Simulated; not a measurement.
Start from PbTiO₃ (space group P4mm, No. 99; a = 3.860 Å, c = 4.260 Å).

The other end (x = 1) is TiCO3 (space group P4mm, No. 99; a hypothetical phase, not in the database extracts checked): 11.84 Å³/atom, gap 0.78 eV; this end may not be an ambient phase.

Calculations: PBEsol, without spin-orbit coupling.

C replaces a fraction x of Pb; each row is one arrangement (x, atoms in the cell, starting space group or random), fully relaxed.

One change was made to it. Results:

The gap character (in this cell's own zone, which can be folded) is indirect, X → M; the volume per atom increases by 0.59 Å³ (12.70 Å³ → 13.29 Å³); the band gap drops by 0.69 eV to 1.01 eV; the mixing energy comes out as -109 meV/atom (against an end that may be hypothetical).

**Question.** What was done to the base?
A) x(C) = 0.5, 10 atoms, I4mm
B) x(C) = 0.5, 10 atoms, P4mm
C) x(C) = 0.5, 10 atoms, Pmm2

**Answer.** A, x(C) = 0.5, 10 atoms, I4mm. For comparison, the band gap in the other runs: x(C) = 0.5, 10 atoms, Pmm2 gives 0.79 eV; x(C) = 0.5, 10 atoms, P4mm gives 0.77 eV.

Each cell is one ordered arrangement of few atoms, which overstates ordering effects compared with a random alloy. Spin-orbit coupling, missing from the scalar runs, can matter with Pb. Stability against distortions was not tested. The final runs are not spin-polarised. Under x(C) = 0.5, 10 atoms, Pmm2 and x(C) = 0.5, 10 atoms, P4mm the cell changed shape so far that it is another structure. Labels are those of the standard path for the cell's own space group.
